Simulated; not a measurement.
Consider I vacancy in zinc-blende CuI, charge state +1. The step: one I atom jumps into the vacancy from a nearby I site; the atom moves 4.38 Å along (0.00, -0.51, -0.51) of the unit cell; the moving atom starts with neighbours Cu at 2.54, Cu at 2.63, 2 Cu at 2.64 Å and ends with Cu at 2.53, Cu at 2.63, 2 Cu at 2.64 Å. A PBE band (plane-wave PAW, one k-point at (0.250, 0.250, 0.250), 64 host sites, 79 SCF runs with any check of the saddle's order, static, no finite-size correction) gives a forward barrier of 1.02 eV. The saddle point's order was not checked. The charge state is imposed; whether it is stable for some Fermi level was not computed. Forms of the defect that were not tried may lie lower.

Single points at the band's start and saddle point can refine it. Rough cost of one point, in units of the band's mean SCF on the same machine:

```
Level                                                   Cost of one point
------------------------------------------------------  -----------------
PBE, a 2×2×2 k-point mesh shifted by half a step                  about 3
r2SCAN at 500 eV, one k-point at (0.250, 0.250, 0.250)            under 2
```

Question: Which of these move the barrier by more than 0.1 eV, and how far does each move it?

Answer: Not one does. PBE, a 2×2×2 k-point mesh shifted by half a step: +0.01 eV; r2SCAN at 500 eV, one k-point at (0.250, 0.250, 0.250): +0.07 eV. Each functional is compared with PBE at the same k-points.

The program is a quantum-chemistry and plane-wave code.
